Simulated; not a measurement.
Base system: CaS in the rock salt structure (space group Fm-3m, No. 225).

```
CELL_PARAMETERS angstrom
      0.00000     2.81660     2.81660
      2.81660     0.00000     2.81660
      2.81660     2.81660     0.00000
ATOMIC_POSITIONS crystal
  Ca 0.00000 0.00000 0.00000
  S  0.50000 0.50000 0.50000
```

Cartesian axes are those of the cell as printed.

Computed with PBEsol (PAW; 420 eV plane waves; scalar-relativistic without spin-orbit coupling).

The change: a pure shear with ε_xy = ε_yx = 0.0200; the atoms relax in the strained cell.

Predict the stress tensor and what it implies for the stiffness.

Stress of the strained cell less that of the base (GPa, compression positive):
```
   0.03   -1.36    0.00
  -1.36    0.03    0.00
   0.00    0.00   -0.04
```

Then −Δσ/γ with γ = 2ε = 0.0400 gives secant stiffness values (nonlinear terms included at this strain): C66 ≈ 34 GPa.

Stability against distortions was not tested.
